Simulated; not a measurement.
# Pressure series in InSe

Base system: InSe in the beta-GaS type structure (space group P6_3/mmc, No. 194; a = 4.032 Å, c = 16.764 Å; layered, stacked along the Cartesian z axis).

Cell and atoms are relaxed at each pressure.

The values are results of DFT with PBE-D3(BJ), PAW potentials and a 420 eV plane-wave cutoff, without spin-orbit coupling, not measurements.

Candidates:
(a) pressure 10 GPa
(b) pressure 0.7 GPa
(c) pressure 3 GPa
(d) pressure 7.5 GPa

For the base:

The band gap is 0.37 eV.

Order them by band gap, lowest first.

(b) pressure 0.7 GPa (0.41 eV), (c) pressure 3 GPa (0.57 eV), (a) pressure 10 GPa (0.65 eV), (d) pressure 7.5 GPa (0.84 eV)

Load acts through the strain it causes; cell and atoms are relaxed under it. Stability against distortions was not tested. Competing high-pressure phases were not computed.
